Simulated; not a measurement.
## ZrN: x(Y) = 0.25, 8 atoms, C2/m

Base system: ZrN in the rock salt structure (space group Fm-3m, No. 225; a = 4.553 Å).

The other end (x = 1) is YN in the rock salt structure (space group Fm-3m, No. 225): 14.32 Å³/atom, gap 0.07 eV.

Perturbation: a fraction x = 0.25 of the Zr sites is given to Y, ordered in a cell of 8 atoms (starting symmetry C2/m) and fully relaxed.

Method: plane-wave PAW DFT at the PBEsol level (unnamed code 420 eV), scalar-relativistic without spin-orbit coupling, earlier PAW set. Settings: 14×14×8 k-points, 0.05 eV Fermi–Dirac smearing, for the changed cell.

The volume per atom rises by 0.50 Å³ to 12.30 Å³ and the density decreases by 0.34 g/cm³, from 7.41 g/cm³ to 7.07 g/cm³. The shortest interatomic distance decreases by 0.026 Å, from 2.276 Å to 2.250 Å and the band gap is still zero. The mixing energy comes out as -0.01 eV/atom (to 0.01 eV only: unlike meshes or grids) and the deviation of the volume from the linear (Vegard-type) interpolation is -1.0 %. The mean first-shell distances is Zr–N 2.289 Å (end compound 2.276 Å), Y–N 2.368 Å (end compound 2.428 Å).

Final structure:

```yaml
crystal:
  lattice:
    - [5.41971, -1.62928, 0.00000]
    - [5.41971, 1.62928, 0.00000]
    - [-0.99199, 0.00000, 5.57070]
  atoms:
    - { symbol: N, position: [0.86876, 0.86876, 0.63263] }
    - { symbol: N, position: [0.37265, 0.37265, 0.11560] }
    - { symbol: N, position: [0.62735, 0.62735, 0.88440] }
    - { symbol: N, position: [0.13124, 0.13124, 0.36737] }
    - { symbol: Zr, position: [0.75101, 0.75101, 0.24805] }
    - { symbol: Zr, position: [0.24899, 0.24899, 0.75195] }
    - { symbol: Y, position: [0.50000, 0.50000, 0.50000] }
    - { symbol: Zr, position: [0.00000, 0.00000, 0.00000] }
```

Cost of the whole job for the changed cell (relaxation, final SCF and bands): around 8 core-minutes (rough).

Each cell is one ordered arrangement of few atoms, which overstates ordering effects compared with a random alloy. No phonon test of stability was made. The final runs are not spin-polarised. An odd electron count without spin: YZr3N4 and ZrN. The zero or small gap of YN can change with the level of theory.
